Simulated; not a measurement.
A geometry from early in the relaxation of O on the 1x1 (110) surface of bcc W, one in a 3x3 cell, started at the site 'hollow W-W-W'.

```yaml
crystal:
  lattice:
    - [8.27303, 0.00000, 0.00000]
    - [-2.75768, 7.79988, 0.00000]
    - [0.00000, 0.00000, 26.00000]
  atoms:
    - { symbol: W, position: [0.16667, 0.16667, 0.37289] }
    - { symbol: W, position: [0.16667, 0.50000, 0.37289] }
    - { symbol: W, position: [0.16667, 0.83333, 0.37289] }
    - { symbol: W, position: [0.50000, 0.16667, 0.37289] }
    - { symbol: W, position: [0.50000, 0.50000, 0.37289] }
    - { symbol: W, position: [0.50000, 0.83333, 0.37289] }
    - { symbol: W, position: [0.83333, 0.16667, 0.37289] }
    - { symbol: W, position: [0.83333, 0.50000, 0.37289] }
    - { symbol: W, position: [0.83333, 0.83333, 0.37289] }
    - { symbol: W, position: [0.00000, 0.00000, 0.45653] }
    - { symbol: W, position: [0.00000, 0.33333, 0.45653] }
    - { symbol: W, position: [0.00000, 0.66667, 0.45653] }
    - { symbol: W, position: [0.33333, 0.00000, 0.45653] }
    - { symbol: W, position: [0.33333, 0.33333, 0.45653] }
    - { symbol: W, position: [0.33333, 0.66667, 0.45653] }
    - { symbol: W, position: [0.66667, 0.00000, 0.45653] }
    - { symbol: W, position: [0.66667, 0.33333, 0.45653] }
    - { symbol: W, position: [0.66667, 0.66667, 0.45653] }
    - { symbol: W, position: [0.16667, 0.16667, 0.54347] }
    - { symbol: W, position: [0.16667, 0.50000, 0.54347] }
    - { symbol: W, position: [0.16667, 0.83333, 0.54347] }
    - { symbol: W, position: [0.50000, 0.16667, 0.54347] }
    - { symbol: W, position: [0.50000, 0.50000, 0.54347] }
    - { symbol: W, position: [0.50000, 0.83333, 0.54347] }
    - { symbol: W, position: [0.83333, 0.16667, 0.54347] }
    - { symbol: W, position: [0.83333, 0.50000, 0.54347] }
    - { symbol: W, position: [0.83333, 0.83333, 0.54347] }
    - { symbol: W, position: [0.00000, 0.00000, 0.62711] }
    - { symbol: W, position: [0.00000, 0.33333, 0.62711] }
    - { symbol: W, position: [0.00000, 0.66667, 0.62711] }
    - { symbol: W, position: [0.33333, 0.00000, 0.62711] }
    - { symbol: W, position: [0.33333, 0.33333, 0.62711] }
    - { symbol: W, position: [0.33333, 0.66667, 0.62711] }
    - { symbol: W, position: [0.66667, 0.00000, 0.62711] }
    - { symbol: W, position: [0.66667, 0.33333, 0.62711] }
    - { symbol: W, position: [0.66667, 0.66667, 0.62711] }
    - { symbol: O, position: [0.12500, 0.20833, 0.68942] }
```

Model: 37-atom slab, 6.6 Å thick at the start under the adsorbate (thin: gaps and levels are the slab's own), 4x4x1 mesh, Fermi-Dirac 0.1 eV, dipole correction, one frame; symmetry of the start imposed; no spin, no spin-orbit, no U, no dispersion correction.

Problem. Which of the free atoms feel forces over three tenths of the largest in PBE run with an electronic-structure code, and what are they? Held atoms (counted from 1): 1, 2, 3, 4, 5, 6, 7, 8, 9, 10, 11, 12, 13, 14, 15, 16, 17, 18.

Solution. 

```
atom  Fx (eV/Å)     Fy     Fz
----  ---------  -----  -----
O37       -0.27   0.19  -4.00
W28        0.19   0.60   1.77
W32       -0.51  -0.38   1.77
W29        0.39  -0.28   1.63
```
